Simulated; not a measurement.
This concerns the formation energy of SiP2 (Pa-3) from the elements. Reaction: 2 P (black phosphorus) + Si (diamond) → SiP2 (Pa-3). A negative value means that the right-hand side lies lower. The value is per atom of the solid.

SiP2 (Pa-3), 12 atoms in the cell, k-point mesh 6×6×6 on the run's own vectors.
```cif
data_P8Si4
_chemical_formula_sum 'Si4 P8'
_space_group_name_H-M_alt 'Pa-3'
_space_group_IT_number 205
_space_group_name_Hall '-P 2ac 2ab 3'
_cell_length_a 5.66856
_cell_length_b 5.66856
_cell_length_c 5.66856
_cell_angle_alpha 90.000
_cell_angle_beta 90.000
_cell_angle_gamma 90.000
loop_
_atom_site_label
_atom_site_type_symbol
_atom_site_symmetry_multiplicity
_atom_site_Wyckoff_symbol
_atom_site_fract_x
_atom_site_fract_y
_atom_site_fract_z
_atom_site_occupancy
Si1 Si 4 a 0.00000 0.00000 0.00000 1
P1 P 8 c 0.39015 0.39015 0.39015 1
```

P (black phosphorus, Cmce), 4 atoms in the cell, k-point mesh 10×8×10 on the run's own vectors. Conventional cell: a = 3.323 Å, b = 10.194 Å, c = 4.161 Å, α = 90.00°, β = 90.00°, γ = 90.00°.

Si (diamond, Fd-3m), 2 atoms in the cell, k-point mesh 10×10×10 on the run's own vectors. Conventional cell: a = b = c = 5.421 Å, α = β = γ = 90.00°.

All numbers come from an electronic-structure code, plane waves with PAW, the program's default PAW set, cutoff 420 eV, 500 eV for r2SCAN. The structures are at rest with PBE+D3(BJ); other levels are single points on them. Neutral cells; Fermi-Dirac smearing of at most 0.05 eV in the solids, energies taken to zero width. The lattices are those relaxed with PBE+D3(BJ), so at other levels the solids can be strained, which adds to the spread. A dispersion term (D3(BJ), or D4 for r2SCAN) was computed beside these levels and is taken off wherever the name lacks it. No zero-point or thermal terms. The structures are the rest points that the relaxations reached, not proven lowest.

Task: Estimate the value that r2SCAN+D4 returns for this input.

Result: -0.19 eV/atom, for 2 P (black phosphorus) + Si (diamond) → SiP2 (Pa-3).

Task: List the value at the remaining levels and say how far they part.

Result: 
```tsv
Functional	value (eV/atom)	less r2SCAN+D4
PBE	-0.16	0.03
PBE+D3(BJ)	-0.23	-0.04
```

The levels shown span 0.07 eV/atom, from PBE+D3(BJ) (-0.23) to PBE (-0.16).
